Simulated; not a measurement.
## Pt under a change: biaxial strain −4.02 %, plane normal [001], relaxed out of plane

Base system: Pt in the fcc (Cu type) structure (space group Fm-3m, No. 225; a = 3.972 Å; relaxed with 0.1 eV smearing). Axes: x, y, z lie along the cube axes.

Perturbation: biaxial strain −4.02 %, plane normal [001], relaxed out of plane (Cartesian); in-plane vectors clamped, the third vector and the atoms free.

Level of theory: Kohn–Sham DFT with the PBE functional, run with PAW and 420 eV plane waves, spin-orbit coupling left out, earlier PAW set. k-mesh 28×28×28 (Γ-centred); smearing 0.1 eV (Fermi–Dirac).

- Volume per atom = 15.25 Å³ (base 15.66 Å³)
- Space group = I4/mmm (No. 139) (base Fm-3m (No. 225))
- Energy relative to the base (free energy F) = +45 meV/atom
- Pressure (mean of the normal stresses, compression positive) = 8.3 GPa (base 0.0 GPa)
- Band gap = zero (base zero)
- Out-of-plane strain = +5.70 %
- Ratio −ε⊥/ε∥ = 1.42
- Mean in-plane stress (compression positive) = +12.4 GPa

Cost of the whole job for the changed cell (relaxation, final SCF and bands): about 100 core-seconds (a rough figure).

Stability against distortions was not tested. All final runs are without spin polarisation.
